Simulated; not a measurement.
Start of a relaxation of zinc blende CuI, (110) cell, strained to GaSb (held in plane at the lattice of GaSb) (the substrate's cell is 0.3 % off cubic on its mesh, so the two in-plane strains differ):

```
CELL_PARAMETERS angstrom
      4.39963     0.00000     0.00000
      0.00000     6.20110     0.00000
      0.00000     0.00000     4.23128
ATOMIC_POSITIONS crystal
  Cu 0.00000 0.00000 0.00000
  I  0.50000 0.25000 0.00000
  Cu 0.50000 0.50000 0.50000
  I  0.00000 0.75000 0.50000
```

Level of theory: PBE (plane waves to 420 eV, PAW). Spin–orbit coupling is left out. Its k-point mesh 7×5×7, Fermi–Dirac width 0.01 eV.

Held fixed: cell quantities a, b, angles; free forces relaxed under 0.01 eV/Å.

**Question.** What does it relax into, and how much energy is released?

**Answer.** The energy falls by 0.004 eV, and the end has space group Imm2, which the start had and the run cannot lower.

```
CELL_PARAMETERS angstrom
      4.39963     0.00000     0.00000
      0.00000     6.20110     0.00000
      0.00000     0.00000     4.22734
ATOMIC_POSITIONS crystal
  Cu 0.00000 0.00393 0.00000
  I  0.50000 0.24607 0.00000
  Cu 0.50000 0.50393 0.50000
  I  0.00000 0.74607 0.50000
```
